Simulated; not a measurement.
A short convergence ladder for HRh (Fm-3m, 2 atoms in the cell)

```
HRh
1.0
    0.00000     2.02254     2.02254
    2.02254     0.00000     2.02254
    2.02254     2.02254     0.00000
H Rh
1 1
Direct
  0.50000   0.50000   0.50000
  0.00000   0.00000   0.00000
```
Moments meant for the start (each program seeds them in its own way; μB, in the order of the atoms H Rh): 0.0 1.0.

Base method: LDA (PW92), default PAW files made with PBE (plane waves).

Base settings: basis.ecutwfc = 420 eV; kpoints.mp_grid.grid = 14 14 14; hamiltonian.xc = lda; hamiltonian.pseudopotentials = {kind: paw} (the program's default PAW files); magnetization.spin_polarized = true; scf.occupations.method = gaussian; scf.occupations.width = 0.1 eV.

The count of work is k-points × plane waves × bands × iterations; it is no time. 

**The cutoff for other potential files**

Level: DFT, LDA (PW92), plane waves, harder PAW files (source: dft) made with PBE.

In this ladder: hamiltonian.pseudopotentials = {kind: paw, source: dft}.

The second cell is the first with its lattice scaled by 0.98.

The mesh stays at the base's, so the ladder's end is converged at best in this setting alone.

The first pressure column holds the program's estimate of the finite-basis (Pulay) stress, which hides part of the cutoff error; the other is without it.

Only quantities that move along the ladder and can be compared are tabulated.

```tsv
basis.ecutwfc	free energy less the last step's (meV/atom)	energy of the compressed cell less the first (meV/atom)	pressure (GPa)	pressure without the Pulay estimate (GPa)	count of work / last
360 eV	228.66	-19.26	-13.43	-48.36	0.11
440 eV	19.03	-23.49	-14.59	-17.59	0.14
560 eV	2.37	-23.36	-14.49	-14.67	0.22
680 eV	0.99	-23.49	-14.53	-14.58	0.27
800 eV	0.52	-23.50	-14.54	-14.56	0.36
960 eV	0.32	-23.51	-14.54	-14.54	0.47
1200 eV	0.16	-23.51	-14.54	-14.55	0.61
1600 eV	0.00	-23.53	-14.54	-14.55	1.0
```

Coarsest basis.ecutwfc that holds the free energy within 5 meV/atom of the last step, with all finer ones: 560 eV, at 0.22 of the last step's count of work; the step before is off by 19 meV/atom.

Coarsest basis.ecutwfc that holds the energy of the compressed cell less the first within 0.5 meV/atom of the last step, with all finer ones: 440 eV, at 0.14 of the last step's count of work; the step before is off by 4.3 meV/atom.

Coarsest basis.ecutwfc that holds the pressure within 0.2 GPa of the last step, with all finer ones: 440 eV, at 0.14 of the last step's count of work; the step before is off by 1.1 GPa.

The energy difference between the two cells stays within 1 meV/atom of the last step's from 440 eV on, the total only from 680 eV on: much of the error is common to both cells and cancels.

At the lowest cutoff the pressure without the Pulay estimate lies 33.8 GPa under the last step's, the usual sign of Pulay stress in an incomplete plane-wave basis.

On the base run: the starting cell comes from a database of computed structures (which also holds hypothetical and non-ambient phases and stackings), without a prior relaxation at this level. Its lattice was rescaled by up to half a per cent. The starting moments vanished: the run ended non-magnetic. The program warned that a starting moment was not kept. In the base run, with a pressure of about -14 GPa the cell is away from its equilibrium volume at this level.

Keys are those of the program.
